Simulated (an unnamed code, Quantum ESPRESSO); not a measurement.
# Code comparison for NbMoO4 (Cmmm, 6 atoms in the cell)

Self-consistent single point.

```
CELL_PARAMETERS angstrom
      3.29627    -3.33886     0.00000
      3.29627     3.33886     0.00000
      0.00000     0.00000     3.09858
ATOMIC_POSITIONS crystal
  Nb 0.50000 0.50000 0.50000
  Mo 0.00000 0.00000 0.00000
  O  0.19841 0.19841 0.50000
  O  0.80159 0.80159 0.50000
  O  0.69764 0.30236 0.00000
  O  0.30236 0.69764 0.00000
```
Moments meant for the start (each program seeds them in its own way; μB, in the order of the atoms Nb Mo O O O O): 1.0 2.0 0.0 0.0 0.0 0.0.

All programs got the same cell, k-point mesh and kind of occupations, and the same starting moments (in the unnamed code's words: kpoints.mp_grid.grid = 4 4 6; magnetization.spin_polarized = true; scf.occupations.method = gaussian; scf.occupations.width = 0.01 Ry); potentials, basis and cutoffs are each program's usual ones.

| code | model | pressure (GPa) | largest force (eV/Å) | size of the net moment (μB/atom) | cutoff |
|---|---|---|---|---|---|
| unnamed code | PBEsol, PAW files made with PBE | 2.37 | 0.141 | 0.37 | 30.9 Ry |
| Quantum ESPRESSO | PBEsol, GBRV 1.5 ultrasoft (PBESOL) pseudopotentials | 2.85 | 0.148 | 0.38 | 40 Ry |

Size of the force on each atom (eV/Å):

```
code                Nb1    Mo2     O3     O4     O5     O6
----------------  -----  -----  -----  -----  -----  -----
unnamed           0.000  0.000  0.076  0.076  0.141  0.141
Quantum ESPRESSO  0.000  0.000  0.082  0.082  0.148  0.148
```

The spread over the programs that give each value: pressure within 0.48 GPa; largest force within 0.007 eV/Å; size of the net moment within 0.01 μB/atom.

The starting cell comes from a database of computed structures (which also holds hypothetical and non-ambient phases and stackings), without a prior relaxation at this level. Its lattice was rescaled by a random factor within 2.5 % of one. On the unnamed code's run: The moments of Nb and Mo were started parallel; an antiparallel start was not tried, and this cell cannot hold an order that alternates from one Mo to the next. Without a gap this mesh is coarse (it stands for a supercell whose shortest vector is 19 Å).

Why do the programs differ, and what cannot be compared?

Differences of this kind can come from the potentials, where these differ, and from what each basis and cutoff leave unconverged. The zero of total energies and Fermi levels follows the potentials and each program's conventions, so they are not compared here. The unnamed code's pressure is given at a fixed set of plane waves, as the other plane-wave codes print theirs; with its correction for the finite basis it is 2.79 GPa (the shift of 0.41 GPa shows how far the cutoff is from converged). Site moments depend on each program's spheres or projections; the total moment of the cell does not.

The unnamed code is a program for electronic structure.

Keys are those of the unnamed code.
